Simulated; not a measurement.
Start from Ag in the fcc (Cu type) structure (space group Fm-3m, No. 225; a = 4.105 Å).

Structures relaxed with DFT with r2SCAN, PAW potentials and a 500 eV plane-wave cutoff, no SOC.

Base:

Simulated powder pattern, Cu Kα1, λ = 1.54056 Å (kinematic, ideal powder, no thermal factors, no anomalous dispersion; the 8 strongest lines at most, above 2 %, up to 2θ = 90°):

```csv
2θ (°),I/Imax (%),hkl
37.93,100,(111)
44.08,48,(200)
64.11,30,(220)
76.97,35,(311)
81.08,10,(222)
```

It is then changed as follows: a fraction x = 0.333 of the Ag sites is given to Cu, ordered in a cell of 3 atoms (starting symmetry I4/mmm) and fully relaxed.

Starting cell:

```
CELL_PARAMETERS angstrom
      0.00000    -1.97227    -1.97227
      0.00000    -1.97227     1.97227
     -5.91681     1.97227     0.00000
ATOMIC_POSITIONS crystal
  Ag 0.00000 0.00000 0.00000
  Ag 0.33333 0.33333 0.66667
  Cu 0.66667 0.66667 0.33333
```

### Question
How do the reflections move or split?

### Answer

Simulated powder pattern, Cu Kα1, λ = 1.54056 Å (kinematic, ideal powder, no thermal factors, no anomalous dispersion; the 8 strongest lines at most, above 2 %, up to 2θ = 90°):

```
2θ (°)  d (Å)  I/Imax (%)    hkl
------  -----  ----------  -----
39.56   2.276         100  (103)
44.89   2.017          35  (110)
48.17   1.887          13  (006)
65.37   1.426          11  (200)
67.96   1.378          17  (116)
79.18   1.209          24  (213)
83.99   1.151         8.2  (109)
85.20   1.138         9.1  (206)
```

The indices refer to each structure's own conventional cell; one index is shown for lines that coincide. The space group is now I4/mmm (No. 139).

Each cell is one ordered arrangement of few atoms, which overstates ordering effects compared with a random alloy. Stability against distortions was not tested. The final runs are not spin-polarised.
